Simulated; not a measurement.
Where the default PAW files enter, the runs use the earlier of the program's two default sets.

By PBEsol, the system below comes out a metal.

# Open channels of double-hcp Co (P6_3/mmc, 4 atoms a cell, 10.7 Å³ an atom, -6 GPa at this level) against energy

Method: PBEsol (plane waves, PAW).

Direction: normal of (001); mesh across the current 48×48; rigid bands, no spin-orbit coupling. The ferromagnetic order is imposed. The stacking is ABAC, not the AB of ordinary hcp cobalt.

```
E − E_F (eV)  G/A, both spins (10¹⁵ S/m²)
------------  ---------------------------
-1.5                                    …
-1.3                                  1.4
-1.1                                  1.4
-0.9                                    …
-0.7                                  1.4
-0.5                                  1.1
-0.3                                  1.1
-0.1                                  1.0
0.1                                   1.1
0.3                                   1.4
0.5                                   1.3
0.7                                   1.4
0.9                                   1.6
1.1                                   1.5
1.3                                   1.2
1.5                                     …
```

**Question.** Some entries are withheld; supply them.

**Answer.** 
- -1.5, G/A, both spins (10¹⁵ S/m²): 1.8
- -0.9, G/A, both spins (10¹⁵ S/m²): 1.8
- 1.5, G/A, both spins (10¹⁵ S/m²): 0.90
